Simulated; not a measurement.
Consider ZnS in the rock salt structure (space group Fm-3m, No. 225; a hypothetical phase, not in the database extracts checked).

```
CELL_PARAMETERS angstrom
      0.00000     2.50907     2.50907
      2.50907     0.00000     2.50907
      2.50907     2.50907     0.00000
ATOMIC_POSITIONS crystal
  Zn 0.00000 0.00000 0.00000
  S  0.50000 0.50000 0.50000
```

Calculations: PBEsol, spin-orbit coupling left out.

Before the change:

The lattice parameter a comes out as 5.018 Å.

The change: a hydrostatic pressure of 5 GPa.

Q: Predict the new lattice parameter a.

A: The lattice parameter a shrinks by 0.076 Å, from 5.018 Å to 4.942 Å.

Load acts through the strain it causes; cell and atoms are relaxed under it. Stability against distortions was not tested. No other phases were tried under pressure. The base started in Pnma and relaxed to Fm-3m at this level. All final runs are without spin polarisation.
